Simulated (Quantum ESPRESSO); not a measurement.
# Input and output of a self-consistent single point for CuSi4P3 (R3m, 8 atoms in the cell) (Quantum ESPRESSO)

Level of theory: PBEsol, PSlibrary PAW (PBE) pseudopotentials (plane waves; Quantum ESPRESSO).

Input as run:

```fortran
&CONTROL
  calculation = 'scf'
  prefix = 'run'
  outdir = './out'
  pseudo_dir = './'
  verbosity = 'high'
  tprnfor = .true.
  tstress = .true.
/
&SYSTEM
  ibrav = 5
  celldm(1) = 22.2393519143
  celldm(4) = 0.945887484956
  nat = 8
  ntyp = 3
  ecutwfc = 50
  ecutrho = 300
  occupations = 'smearing'
  smearing = 'cold'
  degauss = 0.0036749
  input_dft = 'pbesol'
/
&ELECTRONS
  conv_thr = 1.0d-10
  mixing_beta = 0.3
/
ATOMIC_SPECIES
Si    28.0850  Si.pbe-n-kjpaw_psl.1.0.0.UPF
Cu    63.5460  Cu.pbe-dn-kjpaw_psl.1.0.0.UPF
P     30.9738  P.pbe-n-kjpaw_psl.1.0.0.UPF
ATOMIC_POSITIONS {crystal}
Si    0.7505800000    0.7505800000    0.7505800000
Si    0.4980170000    0.4980170000    0.4980170000
Si    0.2502430000    0.2502430000    0.2502430000
Si    0.0631530000    0.0631530000    0.0631530000
Cu    0.9945000000    0.9945000000    0.9945000000
P     0.8164100000    0.8164100000    0.8164100000
P     0.5632370000    0.5632370000    0.5632370000
P     0.3138830000    0.3138830000    0.3138830000
K_POINTS {automatic}
5 5 5  0 0 0
```

Output, abridged:

```
     file Si.pbe-n-kjpaw_psl.1.0.0.UPF: wavefunction(s)  3S 3P renormalized
     file Cu.pbe-dn-kjpaw_psl.1.0.0.UPF: wavefunction(s)  4S 3D renormalized
     file P.pbe-n-kjpaw_psl.1.0.0.UPF: wavefunction(s)  3S 3P renormalized
     G-vector sticks info
     --------------------
     sticks:   dense  smooth     PW     G-vecs:    dense   smooth      PW
     Sum        3837    2551    791                88849    48435    8287

     bravais-lattice index     =            5
     lattice parameter (alat)  =      22.2394  a.u.
     unit-cell volume          =    1012.1534 (a.u.)^3
     number of atoms/cell      =            8
     number of atomic types    =            3
     number of electrons       =        42.00
     number of Kohn-Sham states=           25
     kinetic-energy cutoff     =      50.0000  Ry
     charge density cutoff     =     300.0000  Ry
     scf convergence threshold =      1.0E-10
     mixing beta               =       0.3000
     number of iterations used =            8  plain     mixing
     Exchange-correlation= PBESOL
                           (   1   4  10   8   0   0   0)

     crystal axes: (cart. coord. in units of alat)
               a(1) = (   0.164488  -0.094967   0.981797 )
               a(2) = (   0.000000   0.189934   0.981797 )
               a(3) = (  -0.164488  -0.094967   0.981797 )

     reciprocal axes: (cart. coord. in units 2 pi/alat)
               b(1) = (  3.039738 -1.754994  0.339514 )
               b(2) = (  0.000000  3.509987  0.339514 )
               b(3) = ( -3.039738 -1.754994  0.339514 )

     ./Si.pbe-n-kjpaw_psl.1.0.0.UPF
     Pseudo is Projector augmented-wave + core cor, Zval =  4.0
     Shape of augmentation charge: PSQ
     Using radial grid of 1141 points,  6 beta functions with:
     Q(r) pseudized with 0 coefficients

     ./Cu.pbe-dn-kjpaw_psl.1.0.0.UPF
     Pseudo is Projector augmented-wave + core cor, Zval = 11.0
   [... lines left out ...]
         1        Si     tau(   1) = (  0.7505800  0.7505800  0.7505800  )
         2        Si     tau(   2) = (  0.4980170  0.4980170  0.4980170  )
         3        Si     tau(   3) = (  0.2502430  0.2502430  0.2502430  )
         4        Si     tau(   4) = (  0.0631530  0.0631530  0.0631530  )
         5        Cu     tau(   5) = (  0.9945000  0.9945000  0.9945000  )
         6        P      tau(   6) = (  0.8164100  0.8164100  0.8164100  )
         7        P      tau(   7) = (  0.5632370  0.5632370  0.5632370  )
         8        P      tau(   8) = (  0.3138830  0.3138830  0.3138830  )

     number of k points=    19  Marzari-Vanderbilt smearing, width (Ry)=  0.0037
                       cart. coord. in units 2pi/alat
        k(    1) = (   0.0000000   0.0000000   0.0000000), wk =   0.0160000
        k(    2) = (  -0.6079476  -0.3509987   0.0679027), wk =   0.0960000
        k(    3) = (  -1.2158952  -0.7019974   0.1358054), wk =   0.0960000
   [... 16 lines left out ...]

     Dense  grid:    88849 G-vectors     FFT dimensions: ( 125, 125, 125)

     Smooth grid:    48435 G-vectors     FFT dimensions: ( 108, 108, 108)

     Initial potential from superposition of free atoms

     starting charge      41.9971, renormalised to      42.0000
     Self-consistent Calculation

     iteration #  1     ecut=    50.00 Ry     beta= 0.30
     Davidson diagonalization with overlap

---- Real-time Memory Report at c_bands before calling an iterative solver
           425 MiB given to the printing process from OS
           246 MiB allocation reported by mallinfo(arena+hblkhd)
------------------
     ethr =  1.00E-02,  avg # of iterations =  3.6

     total energy              =    -556.04692885 Ry
     estimated scf accuracy    <       0.61987401 Ry

     iteration #  2     ecut=    50.00 Ry     beta= 0.30
     Davidson diagonalization with overlap

---- Real-time Memory Report at c_bands before calling an iterative solver
           517 MiB given to the printing process from OS
           301 MiB allocation reported by mallinfo(arena+hblkhd)
------------------
     ethr =  1.48E-03,  avg # of iterations =  4.8

     total energy              =    -555.85609571 Ry
     estimated scf accuracy    <       5.18887200 Ry

     iteration #  3     ecut=    50.00 Ry     beta= 0.30
   [... lines left out ...]
------------------
     ethr =  1.48E-03,  avg # of iterations =  2.4

     total energy              =    -556.22525077 Ry
     estimated scf accuracy    <       0.28647745 Ry

   [... 13 blocks of this kind left out ...]

     iteration # 17     ecut=    50.00 Ry     beta= 0.30
     Davidson diagonalization with overlap

---- Real-time Memory Report at c_bands before calling an iterative solver
           533 MiB given to the printing process from OS
           313 MiB allocation reported by mallinfo(arena+hblkhd)
------------------
     ethr =  2.42E-12,  avg # of iterations =  2.0

     total energy              =    -556.24630422 Ry
     estimated scf accuracy    <          1.5E-10 Ry

     iteration # 18     ecut=    50.00 Ry     beta= 0.30
     Davidson diagonalization with overlap

---- Real-time Memory Report at c_bands before calling an iterative solver
           533 MiB given to the printing process from OS
           313 MiB allocation reported by mallinfo(arena+hblkhd)
------------------
     ethr =  3.64E-13,  avg # of iterations =  4.3
     End of self-consistent calculation

          k = 0.0000 0.0000 0.0000 (  6043 PWs)   bands (ev):

    -7.2824  -6.1243  -4.2409  -3.1591  -0.5000   2.3116   3.1638   3.1638
     3.2894   3.3896   3.3896   4.1458   4.1458   4.2681   4.2681   4.3373
     5.9011   6.4786   6.4786   6.6318   7.6862   7.8516   7.8516   8.6715
     8.6715

     occupation numbers
     1.0000   1.0000   1.0000   1.0000   1.0000   1.0000   1.0000   1.0000
     1.0000   1.0000   1.0000   1.0000   1.0000   1.0000   1.0000   1.0000
     1.0000   1.0000   1.0000   1.0000   0.0000   0.0000   0.0000   0.0000
     0.0000

          k =-0.6079-0.3510 0.0679 (  6041 PWs)   bands (ev):

    -6.8762  -5.7540  -3.9268  -2.8138  -0.5432   1.1441   1.7341   2.5920
     2.7455   3.1125   3.2758   3.4654   3.7889   4.1706   4.2529   4.3724
     4.6947   5.9338   6.3405   6.8951   7.0669   7.4874   8.0343   9.2244
     9.3895

     occupation numbers
     1.0000   1.0000   1.0000   1.0000   1.0000   1.0000   1.0000   1.0000
     1.0000   1.0000   1.0000   1.0000   1.0000   1.0000   1.0000   1.0000
     1.0000   1.0000   1.0000   1.0001   0.4538   0.0000   0.0000   0.0000
     0.0000

   [... 17 blocks of this kind left out ...]

     the Fermi energy is     7.0707 ev

!    total energy              =    -556.24630422 Ry
     estimated scf accuracy    <          5.6E-11 Ry
     smearing contrib. (-TS)   =      -0.00007153 Ry
     internal energy E=F+TS    =    -556.24623270 Ry

     The total energy is F=E-TS. E is the sum of the following terms:
     one-electron contribution =     -77.54047316 Ry
     hartree contribution      =      69.20515012 Ry
     xc contribution           =     -81.31046303 Ry
     ewald contribution        =    -117.82106169 Ry
     one-center paw contrib.   =    -348.77938494 Ry
      -> PAW hartree energy AE =     130.94787940 Ry
      -> PAW hartree energy PS =    -130.12725938 Ry
      -> PAW xc energy AE      =    -424.92611140 Ry
      -> PAW xc energy PS      =      75.32610643 Ry
      -> total E_H with PAW    =      70.02577015 Ry
      -> total E_XC with PAW   =    -430.91046800 Ry

     convergence has been achieved in  18 iterations

     Forces acting on atoms (cartesian axes, Ry/au):

     atom    1 type  1   force =     0.00000000    0.00000000   -0.00852125
     atom    2 type  1   force =    -0.00000000   -0.00000000    0.01327446
     atom    3 type  1   force =     0.00000000    0.00000000    0.01982753
     atom    4 type  1   force =     0.00000000    0.00000000   -0.01036840
     atom    5 type  2   force =     0.00000000   -0.00000000   -0.00660913
     atom    6 type  3   force =     0.00000000    0.00000000   -0.01252470
     atom    7 type  3   force =     0.00000000    0.00000000   -0.00954162
     atom    8 type  3   force =     0.00000000   -0.00000000    0.01446310

     Total force =     0.035359     Total SCF correction =     0.000028

          total   stress  (Ry/bohr**3)                   (kbar)     P=      -22.03
  -0.00020010  -0.00000000  -0.00000000          -29.44       -0.00       -0.00
  -0.00000000  -0.00020010  -0.00000000           -0.00      -29.44       -0.00
   0.00000000  -0.00000000  -0.00004902            0.00       -0.00       -7.21

   JOB DONE.
```

The run converged in 18 iterations.

The starting cell comes from a database of computed structures (which also holds hypothetical and non-ambient phases and stackings), without a prior relaxation at this level. Spin polarisation is off. The run gives no clean gap (levels at the Fermi energy touch, overlap or are partly filled at this smearing), which alone does not show that the compound is a metal.

Cost on one core of a shared machine: roughly 20 min.
